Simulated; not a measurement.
# Pb under a change: Pd on a Pb site, symmetric start (arrangement A)

Take a 12-atom supercell of Pb in the fcc (Cu type) structure (space group Fm-3m, No. 225; a = 5.034 Å) at its relaxed geometry as the base.

Perturbation: a neutral Pd on a Pb site, symmetric start (arrangement A), atoms relaxed at fixed cell.

Calculations: unnamed code, PBE, PAW, cutoff 420 eV, no SOC. k-mesh 6×4×6 (Γ-centred); smearing 0.05 eV (Fermi–Dirac).

```yaml
pressure: -2.1 GPa (base 0.1 GPa)
largest_displacement_of_a_host_atom_from_its_site_in_the_perfect_cell: 0.23 Å
mean_distance_from_the_defect_site_to_its_nearest_host_atoms: 341 pm (base 356 pm)
```

Cost of the whole job for the changed cell (relaxation, final SCF and bands): very roughly 6 core-minutes.

In so small a cell the defect repeats every few ångströms: this is an ordered compound, not a dilute defect. The defect started on the symmetric site and kept its symmetry, so it may sit on a saddle. All final runs are without spin polarisation. The defect cell is not spin-polarised.
